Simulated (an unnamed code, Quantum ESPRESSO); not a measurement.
A Quantum ESPRESSO input for a self-consistent single point of HfGa3 (I4/mmm, 4 atoms in the cell) (DFT, LDA (PZ), plane waves, GBRV 1.5 ultrasoft (LDA) pseudopotentials):

```fortran
&CONTROL
    calculation = 'scf',
    prefix = 'hfga3',
    outdir = './tmp',
    pseudo_dir = './',
    tprnfor = .true.,
    tstress = .true.,
/
&SYSTEM
    ibrav = 0,
    nat = 4,
    ntyp = 2,
    ecutwfc = 50,
    ecutrho = 400,
    occupations = 'smearing',
    smearing = 'gaussian',
    degauss = 0.0099958,
/
&ELECTRONS
    conv_thr = 1.0d-9,
    mixing_beta = 0.7,
/
ATOMIC_SPECIES
Hf   178.4900  hf_lda_v1.uspp.F.UPF
Ga    69.7230  ga_lda_v1.4.uspp.F.UPF
CELL_PARAMETERS {angstrom}
  -1.92855500     1.92855500     4.50130500
   1.92855500    -1.92855500     4.50130500
   1.92855500     1.92855500    -4.50130500
ATOMIC_POSITIONS {crystal}
Hf    0.00000000    0.00000000    0.00000000
Ga    0.50000000    0.50000000    0.00000000
Ga    0.75000000    0.25000000    0.50000000
Ga    0.25000000    0.75000000    0.50000000
K_POINTS {automatic}
8 8 8  0 0 0
```

Problem. Write the same calculation as an input for the unnamed code.

Solution. One input that does it (others would too):

Unnamed-code input:
```yaml
crystal:
  lattice:
    - [-1.928555, 1.928555, 4.501305]
    - [1.928555, -1.928555, 4.501305]
    - [1.928555, 1.928555, -4.501305]
  atoms:
    - { symbol: Hf, position: [0.000000, 0.000000, 0.000000] }
    - { symbol: Ga, position: [0.500000, 0.500000, 0.000000] }
    - { symbol: Ga, position: [0.750000, 0.250000, 0.500000] }
    - { symbol: Ga, position: [0.250000, 0.750000, 0.500000] }
basis:
  ecutwfc: 420.0 eV
kpoints:
  mp_grid: { grid: [8, 8, 8] }
hamiltonian:
  xc: lda
  pseudopotentials: { paw: { folder: ./paw }, kind: paw }
scf:
  occupations: { method: gaussian, width: 0.136 eV }
output:
  forces: true
  eigenvalues: true
  stress: true
```

Basis settings and potentials, where a program has them, do not carry over. This input uses DFT, LDA (PW92), plane waves, PAW files made with PBE. LDA parametrisations can differ slightly between programs. Both were run: pressure -4.92 GPa in Quantum ESPRESSO and -4.90 in the unnamed code. The unnamed code's pressure is the one without its finite-basis correction.

On the unnamed code: the starting cell comes from a database of computed structures (which also holds hypothetical and non-ambient phases and stackings), without a prior relaxation at this level. With a pressure of about -5 GPa the cell is away from its equilibrium volume at this level.

On Quantum ESPRESSO: the starting cell comes from a database of computed structures (which also holds hypothetical and non-ambient phases and stackings), without a prior relaxation at this level. With a pressure of about -5 GPa the cell is away from its equilibrium volume at this level.
